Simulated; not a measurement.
Effective masses and thermopower of BAs under load (space group Imm2)

Here is the system:

```xyz
2
Lattice="0.0769 2.4582 2.3442 2.4582 0.0769 2.3442 2.5351 2.5351 0.0000" Properties=species:S:1:pos:R:3 pbc="T T T"
B      0.0000     0.0000     0.0124
As     1.2675     1.2675     1.1597
```

Method: r2SCAN with spin-orbit coupling, rigid bands (plane waves, PAW). Condition of this run: uniaxial stress along [110] of -16 GPa (compression positive) (the target of the relaxation). Geometry: cell and atoms relaxed with PBEsol, then loaded as said.

```yaml
band_gap: 0.43 eV
electron conductivity mass (300 K, dilute): 0.25 (x), 0.25 (y), 2.9 (z) mₑ
hole conductivity mass (300 K, dilute): 0.24 (x), 0.24 (y), 0.25 (z) mₑ
effective density of states N_c (300 K): 1.9e19 cm⁻³
effective density of states N_v (300 K): 2.7e18 cm⁻³
density_of_states_mass_electrons: 0.84 mₑ
density_of_states_mass_holes: 0.23 mₑ
Seebeck coefficient, n-type 1e19 cm⁻³, 300 K: -273 μV/K
best n-type power factor at 300 K for τ = 10 fs (best of x, y and z; densities from 1e16 to 1e21 cm⁻³ tried, whether or not they can be reached): 10.7 μW/(cm·K²) at 3e19 cm⁻³
Seebeck coefficient, p-type 1e19 cm⁻³, 300 K: 138 μV/K
best p-type power factor at 300 K for τ = 10 fs (best of x, y and z; densities from 1e16 to 1e21 cm⁻³ tried, whether or not they can be reached): 6.4 μW/(cm·K²) at 3e20 cm⁻³
```

Rigid bands; masses and Seebeck coefficients take one relaxation time τ for all states and one kind of carrier; polarons and phonon drag are left out. x, y and z are the cubic axes, and the masses come from the diagonal of the conductivity tensor. Its principal axes in the xy plane are [110] and [1-10]: both carriers are lighter along [110] than along [1-10], electrons by far the more so. Geometry: cell and atoms relaxed with PBEsol.
